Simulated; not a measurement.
Related cells compared by their band gap.

Cell A: ScOF (Pbcm), 12 atoms in the cell; this is a structure built by hand that this text hasn't matched to a measured one, k-point mesh 8×8×6 on the run's own vectors.
```yaml
crystal:
  lattice:
    - [0.00000, 5.02449, 0.00000]
    - [0.00000, 0.00000, 5.34421]
    - [5.25488, 0.00000, 0.00000]
  atoms:
    - { symbol: Sc, position: [0.31271, 0.20201, 0.01897] }
    - { symbol: Sc, position: [0.68729, 0.70201, 0.98103] }
    - { symbol: Sc, position: [0.68729, 0.20201, 0.51897] }
    - { symbol: Sc, position: [0.31271, 0.70201, 0.48103] }
    - { symbol: F, position: [0.06022, 0.20199, 0.35360] }
    - { symbol: F, position: [0.93978, 0.70199, 0.64640] }
    - { symbol: F, position: [0.93978, 0.20199, 0.85360] }
    - { symbol: F, position: [0.06022, 0.70199, 0.14640] }
    - { symbol: O, position: [0.53346, 0.95201, 0.25000] }
    - { symbol: O, position: [0.46654, 0.45201, 0.75000] }
    - { symbol: O, position: [0.46654, 0.95201, 0.75000] }
    - { symbol: O, position: [0.53346, 0.45201, 0.25000] }
```

Cell B: ScOF (Pca2₁), 12 atoms in the cell; this is a structure built by hand that this text hasn't matched to a measured one, k-point mesh 8×8×6 on the run's own vectors.
```yaml
crystal:
  lattice:
    - [0.00000, 4.93080, 0.00000]
    - [0.00000, 0.00000, 5.31653]
    - [5.83153, 0.00000, 0.00000]
  atoms:
    - { symbol: Sc, position: [0.21065, 0.28501, 0.08254] }
    - { symbol: Sc, position: [0.78935, 0.78501, 0.91746] }
    - { symbol: Sc, position: [0.78935, 0.28501, 0.58254] }
    - { symbol: Sc, position: [0.21065, 0.78501, 0.41746] }
    - { symbol: O, position: [0.02952, 0.11561, 0.35659] }
    - { symbol: O, position: [0.97048, 0.61561, 0.64341] }
    - { symbol: O, position: [0.97048, 0.11561, 0.85659] }
    - { symbol: O, position: [0.02952, 0.61561, 0.14341] }
    - { symbol: F, position: [0.47985, 0.95538, 0.12965] }
    - { symbol: F, position: [0.52015, 0.45538, 0.87035] }
    - { symbol: F, position: [0.52015, 0.95538, 0.62965] }
    - { symbol: F, position: [0.47985, 0.45538, 0.37035] }
```

Plane-wave PAW calculations with the program, its PAW set soft_1, cutoff 500 eV. The structures are at rest with PBE; other levels are single points on them. Neutral cells; Fermi-Dirac smearing of at most 0.05 eV in the solids, energies taken to zero width. The lattices are those relaxed with PBE, so at other levels the solids can be strained. Cells are local rest points, mostly with their start's symmetry. A dispersion term ran beside these levels; it doesn't touch the electrons. Gaps are highest filled to lowest empty Kohn-Sham level on the run's k-point mesh, states of defects and surfaces included; edges off the mesh make the true gap smaller, and under 0.08 eV counts as none; a gap is called direct where the least direct separation is within 0.02 eV of it.

Predict the band gap (eV) of each cell with r2SCAN.


```
system           r2SCAN
------  ---------------
A       4.92 (indirect)
B       5.41 (indirect)
```

With r2SCAN the value of B exceeds that of A by 0.49 eV.
